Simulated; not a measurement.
Consider this model of molten Si$_{14}$Zr$_{8}$O$_{44}$. The frame is taken from the liquid, at a set temperature of 3400 K (mean kinetic temperature of the stretch 3466 K), run with the CHGNet potential and a short-range wall. O atoms were pushed apart under 1.9 Å during the dynamics, to hinder bonds among them. The volume is set by the preparation, not predicted. It is a model cell: composition and starting density were chosen by hand, and all elements were melted together. The stretch lasted under a few ps.

```
Zr4O22Si7
1.0
    9.70777     0.00000     0.00000
    0.00000     9.70777     0.00000
    0.00000     0.00000     9.70777
Si Zr O
14 8 44
Direct
  0.51258   0.34614   0.66855
  0.03910   0.80580   0.45905
  0.98499   0.12280   0.04496
  0.94144   0.60453   0.31046
  0.09053   0.76954   0.72525
  0.31106   0.04065   0.10049
  0.68596   0.13268   0.51225
  0.80276   0.42991   0.53837
  0.76312   0.50203   0.00825
  0.73575   0.79928   0.32546
  0.21833   0.46784   0.25865
  0.61059   0.89727   0.74702
  0.35925   0.92969   0.90616
  0.77794   0.96991   0.06292
  0.15637   0.15624   0.36700
  0.15393   0.17536   0.72994
  0.79287   0.27206   0.26311
  0.76060   0.59809   0.74283
  0.25184   0.51766   0.56957
  0.06870   0.45241   0.90917
  0.38888   0.41335   0.99536
  0.57404   0.56877   0.36347
  0.79817   0.64688   0.94356
  0.15312   0.04943   0.05068
  0.02225   0.31322   0.67463
  0.63344   0.46411   0.90082
  0.81729   0.26989   0.48584
  0.71844   0.56817   0.51186
  0.54894   0.19733   0.59409
  0.28998   0.55455   0.85459
  0.31270   0.55709   0.37066
  0.86389   0.82234   0.42888
  0.13924   0.38828   0.40051
  0.86608   0.45878   0.33795
  0.41283   0.44503   0.21541
  0.22011   0.71703   0.61988
  0.46231   0.28876   0.83908
  0.20367   0.37936   0.09716
  0.69218   0.01399   0.62945
  0.68249   0.38709   0.64882
  0.71189   0.91266   0.91188
  0.47481   0.49597   0.56047
  0.81184   0.70368   0.22360
  0.38576   0.10056   0.94563
  0.34732   0.10213   0.25608
  0.90798   0.51862   0.66163
  0.94681   0.96216   0.05856
  0.00863   0.21019   0.91802
  0.68992   0.90309   0.19209
  0.01214   0.84816   0.61169
  0.64461   0.09455   0.34166
  0.11092   0.94241   0.36340
  0.06215   0.64519   0.43057
  0.99365   0.18462   0.19985
  0.76988   0.13946   0.06419
  0.02696   0.66040   0.82633
  0.12072   0.11102   0.54098
  0.89228   0.41743   0.02816
  0.69209   0.42929   0.16908
  0.64202   0.75546   0.69144
  0.58252   0.76465   0.38173
  0.27360   0.31078   0.61656
  0.44513   0.93743   0.75517
  0.38185   0.84639   0.04417
  0.06129   0.56359   0.19628
  0.18090   0.90028   0.80027
```

Level of theory: PBE, scalar-relativistic without spin-orbit coupling (plane waves to 420 eV, PAW). Sampling: the zone centre alone; Fermi-Dirac width 0.1 eV; no spin polarisation.

Question: What static pressure (without the ions' kinetic part) does the frame have on this sampling and cutoff?

Answer: -0.12 GPa

Question: What forces act on the atoms?

Answer: 
```tsv
atom	Fx	Fy	Fz
Si1	-0.25	-1.38	0.31
Si2	0.32	6.18	-3.20
Si3	1.06	-3.33	3.28
Si4	1.51	-0.15	-3.33
Si5	6.62	1.34	2.40
Si6	-0.44	1.13	2.41
Si7	-3.49	-0.82	-0.31
Si8	3.10	-0.72	1.52
Si9	-6.64	0.11	1.41
Si10	-0.74	6.24	-1.04
Si11	-0.44	0.40	0.05
Si12	2.48	6.15	2.28
Si13	-1.51	-0.21	-6.41
Si14	-2.41	-1.08	-1.81
Zr15	0.79	-1.17	-3.62
Zr16	-0.79	0.85	-1.59
Zr17	-0.36	-2.60	-4.12
Zr18	-5.01	1.85	4.34
Zr19	0.40	-0.61	-1.79
Zr20	-1.09	0.99	0.20
Zr21	2.19	1.06	-1.91
Zr22	-4.33	-2.09	-0.07
O23	0.43	1.09	-0.04
O24	2.36	0.65	0.85
O25	1.45	-0.25	2.62
O26	0.70	0.82	0.82
O27	-0.76	-3.20	-1.06
O28	-0.66	2.37	-2.99
O29	-1.25	1.31	-1.44
O30	-0.86	-3.57	2.15
O31	0.06	3.02	2.17
O32	-0.28	0.24	-0.02
O33	1.02	-1.67	-2.36
O34	0.21	-0.44	3.25
O35	0.59	-0.60	-2.97
O36	-0.42	-1.69	0.53
O37	-0.42	2.81	-2.54
O38	-0.53	0.28	-1.40
O39	0.91	-2.07	0.78
O40	-0.01	0.52	3.28
O41	-1.77	0.44	-1.85
O42	-1.01	-1.37	1.05
O43	3.43	-6.45	-0.91
O44	-1.47	-2.53	2.59
O45	-1.25	-0.32	-1.61
O46	2.24	-2.53	-4.07
O47	-2.63	-2.57	-0.34
O48	1.93	3.53	-4.50
O49	0.93	0.04	0.07
O50	-2.85	1.90	1.43
O51	3.19	3.46	3.42
O52	-1.03	-2.98	0.75
O53	-1.95	-0.41	-0.33
O54	-0.81	2.13	3.52
O55	0.76	1.53	1.35
O56	-0.15	-2.15	1.22
O57	-0.66	-0.80	3.52
O58	5.33	-2.14	-0.69
O59	-1.37	0.96	-0.04
O60	0.34	-2.91	-1.31
O61	-0.32	-0.74	0.06
O62	2.32	0.30	1.89
O63	1.07	-1.18	1.29
O64	-0.95	1.82	1.05
O65	1.66	-0.09	-0.15
O66	1.53	1.28	1.91
```
(forces in eV/Å)
